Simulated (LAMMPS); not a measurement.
Melts of Ag (fcc) with 50 % of Ag sites Au cooled to 300 K at several rates.

Computed with classical MD, pair style eam, the elements' _u3.eam files (universal-3 set of Foiles, Baskes and Daw); code LAMMPS.

```json
[
 {"cooling rate (K/s)": "1e+12", "energy above the crystal": "0.007 eV/atom", "state": "crystallised", "density": "14.7 g/cm³ (one sample)", "coordination number of Ag by Au": "6.23 (counted to 3.54 Å)", "rough cost": "21 core-minutes"},
 {"cooling rate (K/s)": "1e+13", "energy above the crystal": "-", "state": "partly crystallised", "density": "14.4 g/cm³ (one sample)", "coordination number of Ag by Au": "6.57 (counted to 3.70 Å)", "rough cost": "10 core-minutes"},
 {"cooling rate (K/s)": "1e+14", "energy above the crystal": "0.072 eV/atom", "state": "glass", "density": "14.4 g/cm³ (one sample)", "coordination number of Ag by Au": "6.55 (counted to 3.74 Å)", "rough cost": "3 core-minutes"}
]
```

Costs are rough and include melting and analysis.

Caution (rows 1e+12; 1e+13): the cell keeps the atom count and shape of the starting crystal, which eases freezing.
